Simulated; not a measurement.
The starting structures come from a database of crystals and need not be the phases stable at ambient conditions.

Consider the following.

```
CELL_PARAMETERS angstrom
      5.69651     0.00000     0.00000
     -2.84825     4.93332     0.00000
      2.84826     1.64444     2.33556
ATOMIC_POSITIONS crystal
  Ba 0.99972 0.99986 0.00042
  Ti 0.97334 0.48667 0.53999
  O  0.53133 0.02028 0.95762
  O  0.02210 0.51105 0.95762
  O  0.53133 0.51105 0.95762
```

Space group of this cell: R3m. The cell is taken as given; by r2SCAN its mean pressure is -1.8 GPa.

The numbers are results of r2SCAN (plane waves, PAW), not measurements.

The current runs along the normal of the first two printed vectors; no spin-orbit coupling. Scaled by the factor s: all lengths (ions clamped). The meshes follow the cell: 14×14×14 and 6×6 across at s = 0.98, 12×12×12 and 6×6 across at s = 1.00, 12×12×12 and 6×6 across at s = 1.02.

```csv
s,mean pressure (GPa),band gap (eV)
0.98,9.7,?
1.00,-1.8,2.75
1.02,-10.4,2.57
```

**Question.** Take the slope of the band gap against ln s from the two given rows, extrapolate to s = 0.98, and say what the run there gives.

**Answer.** Slope = (2.57 − 2.75) / ln 1.02 = -9.09 eV. The line gives 2.75 + (-9.09) × ln 0.98 = 2.93 eV. The run gives 2.94 eV, which is on the line within the rounding of the printed gaps.
